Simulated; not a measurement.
**Ta: response to strain**

The parent structure is Ta in the bcc (W type) structure (space group Im-3m, No. 229; a = 3.321 Å; relaxed with 0.1 eV smearing). Axes: x, y, z lie along the cube axes.

Strains are applied to the cell and any free atomic positions relax; under biaxial strain the out-of-plane vector relaxes too; under stress the whole cell relaxes.

All numbers come from DFT with PBE, PAW potentials and a 420 eV plane-wave cutoff, no spin-orbit coupling, earlier PAW set.

```csv
variant,space group,shortest interatomic distance
base,Im-3m (No. 229),2.876 Å
"biaxial strain −1.20 %, plane normal [001], relaxed out of plane",I4/mmm (No. 139),[?]
"biaxial strain −4.13 %, plane normal [110], relaxed out of plane",Fmmm (No. 69),2.757 Å
"biaxial strain +3.89 %, plane normal [110], relaxed out of plane",Fmmm (No. 69),2.832 Å
isotropic strain +2.04 %,Im-3m (No. 229),2.934 Å
isotropic strain +2.91 %,Im-3m (No. 229),2.959 Å
isotropic strain +3.24 %,Im-3m (No. 229),2.969 Å
"uniaxial stress, 1 GPa tension along x",I4/mmm (No. 139),2.877 Å
"uniaxial stress, 1 GPa tension along z",I4/mmm (No. 139),2.877 Å
"uniaxial stress, 3 GPa tension along x",I4/mmm (No. 139),[?]
```

Task: Complete the table.

Result: 
- biaxial strain −1.20 %, plane normal [001], relaxed out of plane, shortest interatomic distance: 2.867 Å
- uniaxial stress, 3 GPa tension along x, shortest interatomic distance: 2.882 Å

Stability under load was not tested beyond the relaxation. All final runs are without spin polarisation.
